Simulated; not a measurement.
# Sensitivity of a calculation on Pb2ClO2 (I4/mmm, 5 atoms in the cell) to its settings

```
Pb2ClO2
1.0
   -1.97611     1.97611     6.57020
    1.97611    -1.97611     6.57020
    1.97611     1.97611    -6.57020
Pb O Cl
2 2 1
Direct
  0.15000   0.15000   0.00000
  0.85000   0.85000   0.00000
  0.75000   0.25000   0.50000
  0.25000   0.75000   0.50000
  0.50000   0.50000   0.00000
```

Base run A: LDA (PW92), default PAW files made with PBE, self-consistent single point.

Its settings: basis.ecutwfc = 420 eV; kpoints.mp_grid.grid = 6 6 6; hamiltonian.xc = lda; hamiltonian.pseudopotentials = {kind: paw} (the program's default PAW files); scf.occupations.method = cold; scf.occupations.width = 0.272 eV.

The starting cell comes from a database of published, mostly measured structures (it also holds non-ambient and calculated ones), without a prior relaxation at this level. With Pb²⁺, O²⁻ and Cl⁻ its charges don't balance: the cell is one electron short, as happens when an entry leaves out hydrogen or a mixed site is filled with one element. Take it as a hypothetical composition, run here without spin polarization. Its lattice was rescaled by a random factor within 2.5 % of one. In the base run, with a pressure of about -8 GPa the cell is away from its equilibrium volume at this level. In the base run, forces exceed 1 eV/Å. The program's pressure includes its estimate of the finite-basis (Pulay) stress.

ΔF is the free energy per atom less that of run A. A dash stands where there is no value to compare (another energy zero or no entropy term, no result, no spin, no clean gap, or a mesh too coarse for one). Absolute energies have different zeros for different potentials, functionals, Hubbard and dispersion terms and are not compared across them.

Run A gave: pressure (GPa) -7.85; largest force (eV/Å) 1.681; k-points 30.

Runs:
- B: kpoints.mp_grid.grid: 6 6 6 → 3 3 3
- C: magnetization.noncollinear: default → true; magnetization.spin_orbit: default → true [LDA (PW92) with spin-orbit coupling]
- D: kpoints.mp_grid.grid: 6 6 6 → 5 5 5; scf.occupations.width: 0.272 eV → 0.1 eV
- E: scf.occupations.method: cold → methfessel_paxton; scf.occupations.width: 0.272 eV → 0.3 eV
- F: scf.mixing.preconditioner: default (the program chose Kerker) → kerker; scf.mixing.q_tf: default → 0.5
- G: scf.mixing.algorithm: default (the program chose MSR1) → msr1
- H: scf.mixing.algorithm: default (the program chose MSR1) → anderson; scf.mixing.beta: default → 0.2
- I: scf.algorithm: default → direct_min

Problem. What does run C change against A?

Solution. The pressure goes from -7.85 to -8.13 GPa and the largest force goes from 1.681 to 1.705 eV/Å.

Problem. What does run E change against A?

Solution. The free energy falls by 2.6 meV/atom, the pressure goes from -7.85 to -7.71 GPa and the largest force goes from 1.681 to 1.609 eV/Å.

| run | ΔF (meV/atom) | pressure (GPa) | largest force (eV/Å) | k-points |
|---|---|---|---|---|
| A | 0.00 | -7.85 | 1.681 | 30 |
| B | 1.21 | -7.48 | 1.399 | 6 |
| C | – | -8.13 | 1.705 | 30 |
| D | -3.7 | -7.58 | 1.520 | 18 |
| E | -2.6 | -7.71 | 1.609 | 30 |
| F | 0.00 | -7.85 | 1.681 | 30 |
| G | 0.00 | -7.85 | 1.681 | 30 |
| H | 0.00 | -7.85 | 1.681 | 30 |
| I | 0.00 | -7.85 | 1.681 | 30 |

Keys are those of the program.
